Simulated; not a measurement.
Defect migration in TiAl3 (I4/mmm): Al vacancy, neutral cell. The step: a nearby Al atom hops onto the vacant site; the atom moves 2.59 Å along (-0.48, 0.48, 0.00) of the unit cell; the moving atom starts with neighbours 2 Al at 2.71, Al at 2.76, 2 Al at 2.82, 2 Al at 2.92; 2 Ti at 2.87, 2 Ti at 2.91 Å and ends with 2 Al at 2.71, Al at 2.76, 2 Al at 2.82, 2 Al at 2.92; 2 Ti at 2.87, 2 Ti at 2.91 Å. DFT values are from the program (plane-wave PAW, 420 eV unless said) in a cell of 72 host sites, spin-restricted, static, with no finite-size correction. Forms of the defect that were not tried may lie lower. The start lies 0.24 eV above the lowest site run (PBE). For the PBE band: the saddle point's order was not checked, and it lies on a symmetry element of the cell, where a band can be held.

```tsv
Level	Forward barrier (eV)	Cost of the band or of the saddle's single point
CHGNet universal potential (has no charge state), its own band	0.35	-
PBE, a 2×2×2 k-point mesh shifted by half a step, band relaxed	0.54	about 50 core-minutes (a rough figure)
PBE, a 3×3×4 k-point mesh shifted by half a step, same geometries	0.51	around 11 core-minutes (rough)
r2SCAN at 500 eV, a 2×2×2 k-point mesh shifted by half a step, same geometries	(withheld)	roughly 7 core-minutes
```

Question: Complete the blanks.

Answer: 
- r2SCAN at 500 eV, a 2×2×2 k-point mesh shifted by half a step, same geometries, Forward barrier (eV): 0.66

The program is an electronic-structure code.
